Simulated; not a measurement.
GaS on WTe2 (WTe2 trigonal-prismatic (1H), a metastable form; facing S atop Te, which symmetry holds and which is mostly a maximum against sliding; layers strained to one cell), space group P3m1.

```xyz
7
Lattice="3.5102 0.0000 0.0000 -1.7551 3.0399 0.0000 0.0000 0.0000 29.3600" Properties=species:S:1:pos:R:3 pbc="T T T"
Te     1.7551     1.0133     8.5556
W      0.0000     2.0266    10.3791
Te     1.7551     1.0133    12.2025
S      1.7551     1.0133    16.0097
Ga     0.0000     2.0266    17.1402
Ga     0.0000     2.0266    19.5859
S      1.7551     1.0133    20.7170
```

All values below come from PBE+D3(BJ) (plane waves to 420 eV, PAW). Spin–orbit coupling is left out; with elements this heavy it can move edges by tenths of an eV. Its k-point mesh 9×9×1, Fermi–Dirac width 0.01 eV. A dipole correction is on.

Q: List the levels next to the gap at Γ of this cell's own (folded) zone, from the top of the valence band (the table ends after a fixed count of bands, which can cut a degenerate set).

A: 
| band | E − E_v (eV) |
|---|---|
| v4 | -1.651 |
| v3 | -0.836 |
| v2 | -0.836 |
| v1 | -0.568 |
| c1 | 1.465 |
| c2 | 2.520 |
| c3 | 3.183 |
| c4 | 3.183 |
